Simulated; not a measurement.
Base system: Al in the fcc (Cu type) structure (space group Fm-3m, No. 225; a = 3.9924 Å; relaxed with 0.1 eV smearing). Axes: x, y, z lie along the cube axes.

Computed with Kohn–Sham DFT with the r2SCAN functional, run with PAW and 500 eV plane waves, no SOC, earlier PAW set.

A first run, uniaxial strain ε_xx = +1.24 %, gives secant values C11 ≈ 130 GPa and C12 ≈ 69 GPa from its stress. A second run applies biaxial strain +0.94 %, plane normal [001], relaxed out of plane.

### Question
What does linear elasticity predict for −ε⊥/ε∥ in the second run, and what does the run give?

### Answer
Linear elasticity: 2 C12/C11 ≈ 1.1. The run gives 1.02; the difference comes from the rounding of the constants, nonlinear terms at these strains and numerical noise.

Whether these cells are dynamically stable was not tested.
